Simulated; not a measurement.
# Point defect Zn interstitial in spinel ZnGa2O4

Level of theory: PBE, PAW (plane waves to 420 eV). Cell: 56 sites, 1×1×1; final energies on a 2×2×2 Γ-centred mesh. Site at the start: void with 2O nearest. Energies of charged states are corrected for periodic images (point charge plus alignment at distant sites). Dielectric constants: PBE linear response of the host. These values are not converged in cell size to better than tenths of an eV.  Spin–orbit coupling is left out. Each state is the lowest found from its start.

In at least one state atoms left their starting sites on relaxation (a large move, or an atom on the emptied site), so the name describes the start.

The name describes the start; the neighbours show where the added atom ended.

```csv
charge,moment (μB),point group,largest move off a lattice site (Å),neighbours of the added atom at the end (Å),image correction with alignment (eV)
+2,not spin-polarised,C2v,1.37,"O 1.89, O 2.05, O 2.05, O 2.34, O 2.34, Zn 2.46, Zn 2.50",1.26
+1*,quenched,C2v,1.37,"O 1.90, O 2.06, O 2.06, O 2.36, O 2.36, Zn 2.45, Zn 2.49",–
0*,not spin-polarised,C2v,1.36,"O 1.90, O 2.07, O 2.07, O 2.38, O 2.38, Zn 2.44, Zn 2.48",–
```

* At this level the carrier isn't localised at the defect: at charge +1 electrons occupy the conduction band; at charge 0 electrons occupy the conduction band. Such a state is shallow or no state of the defect, and this cell gives it no level.

Point groups are those of the whole cell at tolerances of 0.03 and 0.1 Å ("near" where only the looser one holds); none is given for unsettled states.

Starting moments that weren't kept: charge +1 began with 1 μB and ended with 0.0.

Flagged in the runs: a doubtful potential alignment, a host whose relaxation on this sampling wasn't shown to rest, a strain field that reaches the edge of the cell.
